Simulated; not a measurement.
A 62-atom cell of Co vacancy + Si vacancy in CoSi (P2_13), charge 0, off equilibrium (a step of a relaxation). Calculation: PBE, PAW (plane waves to 420 eV). 4×4×4 shifted k-points, no spin polarisation. The relaxation began from host sites. No random moves were made, so the site's symmetry is held.

```
62
Lattice="8.861 0.000 0.000 0.000 8.861 0.000 0.000 0.000 8.861" Properties=species:S:1:pos:R:3 pbc="T T T"
Co     1.573     3.788     2.858
Co     2.858     1.573     3.788
Co     3.788     2.858     1.573
Si     0.695     1.520     2.910
Si     1.520     2.910     0.695
Si     2.910     0.695     1.520
Si     3.736     3.736     3.736
Co     0.642     0.642     5.073
Co     1.573     3.788     7.288
Co     2.858     1.573     8.218
Co     3.788     2.858     6.003
Si     0.695     1.520     7.340
Si     1.520     2.910     5.125
Si     2.910     0.695     5.951
Si     3.736     3.736     8.166
Co     0.642     5.073     0.642
Co     1.573     8.218     2.858
Co     2.858     6.003     3.788
Co     3.788     7.288     1.573
Si     0.695     5.951     2.910
Si     1.520     7.340     0.695
Si     2.910     5.125     1.520
Si     3.736     8.166     3.736
Co     0.642     5.073     5.073
Co     1.573     8.218     7.288
Co     2.858     6.003     8.218
Co     3.788     7.288     6.003
Si     0.695     5.951     7.340
Si     1.520     7.340     5.125
Si     2.910     5.125     5.951
Si     3.736     8.166     8.166
Co     5.073     0.642     0.642
Co     6.003     3.788     2.858
Co     7.288     1.573     3.788
Co     8.218     2.858     1.573
Si     5.125     1.520     2.910
Si     5.951     2.910     0.695
Si     7.340     0.695     1.520
Si     8.166     3.736     3.736
Co     5.073     0.642     5.073
Co     6.003     3.788     7.288
Co     7.288     1.573     8.218
Co     8.218     2.858     6.003
Si     5.125     1.520     7.340
Si     5.951     2.910     5.125
Si     7.340     0.695     5.951
Si     8.166     3.736     8.166
Co     5.073     5.073     0.642
Co     6.003     8.218     2.858
Co     7.288     6.003     3.788
Co     8.218     7.288     1.573
Si     5.125     5.951     2.910
Si     5.951     7.340     0.695
Si     7.340     5.125     1.520
Si     8.166     8.166     3.736
Co     5.073     5.073     5.073
Co     6.003     8.218     7.288
Co     7.288     6.003     8.218
Co     8.218     7.288     6.003
Si     5.125     5.951     7.340
Si     5.951     7.340     5.125
Si     7.340     5.125     5.951
```

Task: Which atoms (counted from 1) feel the largest forces, and how much energy is released by the end of this relaxation?

Result: 
```json
[
 {"atom": "Si12", "Fx": "-0.42", "Fy": "-0.81", "Fz": "0.51", "size (eV/Å)": "1.05"},
 {"atom": "Si21", "Fx": "-0.81", "Fy": "0.51", "Fz": "-0.42", "size (eV/Å)": "1.05"},
 {"atom": "Si38", "Fx": "0.51", "Fy": "-0.42", "Fz": "-0.81", "size (eV/Å)": "1.05"},
 {"atom": "Si28", "Fx": "-0.45", "Fy": "0.70", "Fz": "0.25", "size (eV/Å)": "0.87"},
 {"atom": "Si46", "Fx": "0.25", "Fy": "-0.45", "Fz": "0.70", "size (eV/Å)": "0.87"},
 {"atom": "Si53", "Fx": "0.70", "Fy": "0.25", "Fz": "-0.45", "size (eV/Å)": "0.87"}
]
```
Relaxation lowers the energy by 0.76 eV.
